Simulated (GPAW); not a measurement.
## Short convergence ladders for the (001) slab of Re (cut from a parent of space group no. 194; 4 atoms in the cell)

```xyz
4
Lattice="2.7462 0.0000 0.0000 -1.3731 2.3783 0.0000 0.0000 0.0000 20.6566" Properties=species:S:1:pos:R:3 pbc="T T T"
Re     1.3731     0.7928     9.2189
Re     0.0000     1.5855     7.0000
Re     1.3731     0.7928    13.6566
Re     0.0000     1.5855    11.4377
```

Base method: PBE, GPAW PAW datasets PBE (gpaw-data 1.0.1) (plane waves; GPAW).

Base settings: mode = pw; ecut = 550 eV; xc = PBE; kpts = 6 6 1; mesh shift (steps) = 0 0 0; occupations.name = methfessel-paxton; occupations.width = 0.1 eV; occupations.order = 0; nbands = -8; convergence.density = 1e-05 e/electron.

The count of work is k-points × plane waves × bands × iterations; it is no time. Core times come from one kind of shared machine, to one figure; runs under 30 s give none.

**The vacuum**

The mesh stays at the base's, so the ladder's end is converged at best in this setting alone.

Only quantities that move along the ladder and can be compared are tabulated.

| vacuum between outermost atoms (Å) | free energy less the last step's (meV/atom) | largest difference of a force vector from the last step's (eV/Å) | count of work / last | core time / last (rough) |
|---|---|---|---|---|
| 3.0 | -324.86 | 1.735 | 0.25 | – |
| 4.0 | -77.08 | 0.634 | 0.18 | 0.4 |
| 5.0 | -12.24 | 0.069 | 0.21 | – |
| 6.0 | -0.96 | 0.073 | 0.23 | – |
| 7.0 | 0.22 | 0.012 | 0.28 | 0.5 |
| 8.0 | 0.16 | 0.003 | 0.30 | 0.5 |
| 10.0 | 0.02 | 0.001 | 0.34 | – |
| 14.0 | -0.02 | 0.001 | 0.47 | 0.7 |
| 20.0 | 0.00 | 0.001 | 0.70 | 1 |
| 30.0 | 0.00 | 0.000 | 1.0 | 1 |

Smallest vacuum between outermost atoms (Å) that holds the free energy within 5 meV/atom of the last step, with all finer ones: 6.0, at 0.23 of the last step's count of work; the step before is off by 12 meV/atom.

Smallest vacuum between outermost atoms (Å) that holds the forces within 0.01 eV/Å of the last step, with all finer ones: 8.0, at 0.30 of the last step's count of work; the step before is off by 0.012 eV/Å.

**The k-point mesh**

Only quantities that move along the ladder and can be compared are tabulated.

```tsv
kpts	free energy less the last step's (meV/atom)	largest difference of a force vector from the last step's (eV/Å)	count of work / last	core time / last (rough)
3 3 1	250.82	0.439	0.066	–
4 4 1	-68.80	0.077	0.086	0.3
5 5 1	31.54	0.117	0.10	–
6 6 1	21.27	0.299	0.16	0.4
9 9 1	1.69	0.113	0.26	0.4
12 12 1	-0.31	0.060	0.44	0.5
16 16 1	-1.43	0.008	0.61	0.7
22 22 1	0.00	0.000	1.0	1
```

Coarsest kpts that holds the forces within 0.02 eV/Å of the last step, with all finer ones: 16 16 1; the step before is off by 0.060 eV/Å.

Coarsest kpts that holds the free energy within 5 meV/atom of the last step, with all finer ones: 9 9 1, at 0.26 of the last step's count of work and about 0.4 of the last step's time; the step before is off by 21 meV/atom.

**The plane-wave cutoff**

The mesh stays at the base's, so the ladder's end is converged at best in this setting alone.

Only quantities that move along the ladder and can be compared are tabulated.

```tsv
ecut	free energy less the last step's (meV/atom)	largest difference of a force vector from the last step's (eV/Å)	count of work / last	core time / last (rough)
275 eV	190.37	0.035	0.12	–
330 eV	101.67	0.014	0.15	–
385 eV	44.89	0.004	0.23	0.2
470 eV	10.54	0.000	0.31	0.2
550 eV	2.13	0.000	0.35	0.4
660 eV	0.13	0.001	0.49	0.7
825 eV	0.01	0.002	0.73	1.0
1100 eV	0.00	0.000	1.0	1
```

Coarsest ecut that holds the forces within 0.005 eV/Å of the last step, with all finer ones: 385 eV, at 0.23 of the last step's count of work and about 0.2 of the last step's time; the step before is off by 0.014 eV/Å.

Coarsest ecut that holds the free energy within 5 meV/atom of the last step, with all finer ones: 550 eV, at 0.35 of the last step's count of work and about 0.4 of the last step's time; the step before is off by 11 meV/atom.

On the base run: the starting cell has typed, rounded lattice constants, without a prior relaxation at this level. The slab is cut from that crystal, and its faces are unrelaxed. Its lattice was rescaled by up to half a per cent. Spin polarisation is off. In the base run, forces exceed 1 eV/Å. Without a gap this mesh is coarse (it stands for a supercell whose shortest in-plane vector is 16 Å).

Left out of this page: 1 run of the series outside the window shown, repeating another row's setting, or not comparable.
